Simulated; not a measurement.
System: cubic perovskite TlCdF3. Method: r²SCAN+SOC (PAW).

Numerical settings: plane-wave cutoff 560 eV, 8×8×8 k mesh, Fermi–Dirac smearing 0.01 eV, PAW data made under PBE.

Response to compression and expansion:

```json
[
 {"V (Å³/atom)": "16.094", "P (GPa)": "5.03", "direct gap at Γ (eV)": "8.089", "smallest gap on the k mesh (eV)": "3.969"},
 {"V (Å³/atom)": "16.436", "P (GPa)": "3.15", "direct gap at Γ (eV)": "7.846", "smallest gap on the k mesh (eV)": "4.022"},
 {"V (Å³/atom)": "16.778", "P (GPa)": "1.48", "direct gap at Γ (eV)": "7.611", "smallest gap on the k mesh (eV)": "4.069"},
 {"V (Å³/atom)": "17.121", "P (GPa)": "0.00", "direct gap at Γ (eV)": "7.385", "smallest gap on the k mesh (eV)": "4.111"},
 {"V (Å³/atom)": "17.463", "P (GPa)": "-1.32", "direct gap at Γ (eV)": "7.169", "smallest gap on the k mesh (eV)": "4.148"},
 {"V (Å³/atom)": "17.806", "P (GPa)": "-2.49", "direct gap at Γ (eV)": "6.962", "smallest gap on the k mesh (eV)": "4.180"},
 {"V (Å³/atom)": "18.148", "P (GPa)": "-3.53", "direct gap at Γ (eV)": "6.764", "smallest gap on the k mesh (eV)": "4.207"}
]
```

The fundamental gap (4.11 eV at the equilibrium volume, with added k points) lies elsewhere than Γ–Γ.
